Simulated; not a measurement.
Band offsets of HgS less GaAs at a (110) junction, both in the zinc blende type (HgS held in this type, which need not be the stable form) on the lattice of HgS, plain interfaces, from a 7/7 superlattice relaxed at PBE. Every level ran on that geometry; hybrids on coarser meshes.

Values marked by level come from PBE (plane waves to 420 eV, PAW); HSE06 (plane waves to 420 eV, PAW); HSE06 with spin-orbit coupling (plane waves to 420 eV, PAW). Geometries and values that name no level are of the first. Values not marked SOC have no spin–orbit coupling. Its k-point mesh 7×5×1, Fermi–Dirac width 0.01 eV. HSE06 ran on meshes of its own (5×4×5, 4×3×1, 4×3×4); its edges and gaps are taken over the mesh and over extra points off it, mostly where PBE has its edges.

```csv
level,valence offset (eV),conduction offset (eV),alignment
HSE06,-0.67,-0.54,–
HSE06+SOC,-0.66,-0.54,type III
```

Q: Why is there no PBE row?

A: PBE closes the gap, or all but closes it, in a layer or in the superlattice, so band counts don't tell its edges and its line-up can't be trusted.
